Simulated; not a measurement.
The parent structure is Bi in the diamond structure (space group Fd-3m, No. 227; a = 7.165 Å; a hypothetical phase, not in the database extracts checked; relaxed with 0.1 eV smearing). Axes: x, y, z lie along the cube axes.

Perturbation: a pure shear with ε_xz = ε_zx = -0.0073; the atoms relax in the strained cell.

Levels (PAW): PBEsol (420 eV, no spin-orbit coupling); PBEsol+SOC (420 eV, spin-orbit coupling included).

The geometry is relaxed with PBEsol.

| Quantity | Result |
|---|---|
| PBEsol pressure | 0.0 GPa |

With PBEsol+SOC at the same geometry, the pressure goes from zero to 0.9 GPa.

Single points use the geometry relaxed with PBEsol. Differences between runs with and without spin-orbit coupling are approximate. No phonon test of stability was made. Under tensor shear ε_xz = −0.73 % the cell ends below the base's energy or with stress of the wrong sign: the atoms slid into a distortion or the cell is elastically unstable, so the base is not a stable minimum at this level.
